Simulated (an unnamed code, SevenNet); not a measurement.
# Formation enthalpy of L1₂ (Cu3Au-type) YPd3 at several levels of theory

No measured value is used here.

```csv
level (code),value (eV/atom)
SevenNet-l3i5,-0.870
LDA (unnamed code),(withheld)
PBE (unnamed code),-0.860
PBE-D3(BJ) (unnamed code),-0.874
PBE-D4 (unnamed code),-0.867
rVV10 (unnamed code),-0.870
r²SCAN (unnamed code),(withheld)
```

Task: What belongs in the gaps?

Result: 
- LDA (unnamed code), value (eV/atom): -0.890
- r²SCAN (unnamed code), value (eV/atom): -0.900

Each level is taken at its own relaxed cell. The unnamed code's density-functional and Hartree–Fock values are scalar-relativistic unless marked +SOC, with PAW data made under PBE.

Machine-learned potentials (SevenNet-l3i5) are trained on DFT data: a solid inside that data is no test of them.
